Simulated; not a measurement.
# BaTiO3, response to strain

Start from BaTiO3 in the cubic perovskite structure (space group Pm-3m, No. 221; a = 3.970 Å).

Strains are applied to the cell and any free atomic positions relax.

Calculations: PBEsol, scalar-relativistic without spin-orbit coupling.

Notes on the quantities. energy relative to the base: free energy F.

```csv
variant,smallest direct gap,energy relative to the base,pressure,band gap,shortest interatomic distance
base,1.89 eV,0 meV/atom,-0.01 GPa,1.82 eV,198.5 pm
isotropic strain +0.60 %,1.88 eV,[?],-3.11 GPa,1.78 eV,199.7 pm
isotropic strain +1.20 %,1.86 eV,+8.7 meV/atom,-5.95 GPa,1.74 eV,200.9 pm
isotropic strain +1.80 %,1.84 eV,[?],[?],1.71 eV,202.1 pm
isotropic strain +2.40 %,1.82 eV,+34 meV/atom,-10.93 GPa,1.67 eV,203.3 pm
isotropic strain +3.00 %,1.80 eV,+51 meV/atom,-13.08 GPa,1.63 eV,204.4 pm
```

Task: What belongs in the blanks?

Result: 
- isotropic strain +0.60 %, energy relative to the base: +2.2 meV/atom
- isotropic strain +1.80 %, energy relative to the base: +19 meV/atom
- isotropic strain +1.80 %, pressure: -8.55 GPa

No phonon test of stability was made. All final runs are without spin polarisation. Many cubic perovskites are stable only at high temperature; tilts and polar distortions were not tested. This is not the structure that BaTiO3 has at room temperature and ambient pressure.
